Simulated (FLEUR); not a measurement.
Converging the basis cutoff: TiC (I4mm, 2 atoms in the cell)

```
CELL_PARAMETERS angstrom
      0.00000     2.15850     2.15850
      2.15850     0.00000     2.15850
      2.15850     2.15850     0.00000
ATOMIC_POSITIONS crystal
  Ti 0.01158 0.01158 0.98842
  C  0.50000 0.50000 0.50000
```

Computed with FLEUR with PBE, all-electron FLAPW (FLEUR), scalar-relativistic valence.

Base settings: Kmax = 4.6 1/bohr; GmaxXC = 18.4 1/bohr; xcFunctional = pbe; jspins = 1; l_soc = F; mode = hist; fermiSmearingEnergy = 0.00367493 Htr; mesh (inpgen div1-3) = 5 5 5; inpgen gamma flag = false; Gmax = 18.4 1/bohr.

Moved along: Gmax, GmaxXC.

The mesh stays at the base's, so the ladder's end is converged at best in this setting alone.

Only quantities that move along the ladder and can be compared are tabulated.

Core times come from one kind of shared machine, to one figure; runs under 30 s give none.

The starting cell has typed, rounded lattice constants, without a prior relaxation at this level. Its lattice was rescaled by up to half a per cent. One atom was moved a little off its site on purpose. Spin polarisation is off. Values depend on the basis (sphere radii, cutoffs, local orbitals), which need not be converged.

Steps (Kmax): 2.72 1/bohr; 2.91 1/bohr; 3.09 1/bohr; 3.25 1/bohr; 3.41 1/bohr; 3.56 1/bohr; 3.85 1/bohr; 4.11 1/bohr; 4.36 1/bohr; 4.6 1/bohr; 4.82 1/bohr; 5.04 1/bohr; 5.34 1/bohr; 5.63 1/bohr; 6.09 1/bohr.

Task: What is the coarsest Kmax that holds the forces within 0.01 eV/Å of the last step, with all finer ones?

Result: 3.85 1/bohr; the step before is off by 0.015 eV/Å.

Task: What is the coarsest Kmax that holds the free energy within 1 meV/atom?

Result: Not settled: the last two steps still differ by 2.1 meV/atom, over half the tolerance, so the ladder does not show it.

| Kmax | free energy less the last step's (meV/atom) | largest difference of a force vector from the last step's (eV/Å) | core time / last (rough) |
|---|---|---|---|
| 2.72 1/bohr | 2969.40 | 0.481 | – |
| 2.91 1/bohr | 1955.79 | 0.281 | – |
| 3.09 1/bohr | 1320.17 | 0.109 | – |
| 3.25 1/bohr | 881.81 | 0.029 | – |
| 3.41 1/bohr | 581.59 | 0.019 | – |
| 3.56 1/bohr | 394.67 | 0.015 | – |
| 3.85 1/bohr | 198.49 | 0.001 | – |
| 4.11 1/bohr | 111.73 | 0.002 | – |
| 4.36 1/bohr | 62.96 | 0.001 | – |
| 4.6 1/bohr | 32.31 | 0.002 | 0.5 |
| 4.82 1/bohr | 18.14 | 0.002 | 0.4 |
| 5.04 1/bohr | 10.94 | 0.002 | – |
| 5.34 1/bohr | 4.94 | 0.001 | 0.6 |
| 5.63 1/bohr | 2.11 | 0.000 | 0.4 |
| 6.09 1/bohr | 0.00 | 0.000 | 1 |
